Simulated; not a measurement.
Take SrO in the rock salt structure (space group Fm-3m, No. 225; a = 5.122 Å) as the base. Axes: x, y, z lie along the cube axes.

It is then changed as follows: the cell is compressed by 1.50 % along z with no lateral relaxation, atoms relaxed at fixed cell.

Computed with plane-wave PAW DFT at the PBEsol level (unnamed code 420 eV), spin-orbit coupling left out.

### Question
Give the band edges at the high-symmetry points of the new zone, measured from its valence-band maximum.

### Answer
| point | valence edge (eV) | conduction edge (eV) |
|---|---|---|
| Γ | 0.00 | 3.99 |
| X | -0.05 | 3.16 |
| P | -0.48 | 6.08 |
| N | -1.22 | 6.60 |
| M | -0.12 | 3.11 |
| S | -0.38 | 4.58 |
| S₀ | -0.38 | 4.58 |
| R | -0.37 | 5.79 |
| G | -0.37 | 5.79 |

The gap is 3.11 eV, indirect, Γ → M.

The cells carry an imposed strain or load. No phonon test of stability was made. k-point labels follow each cell's own Brillouin zone.
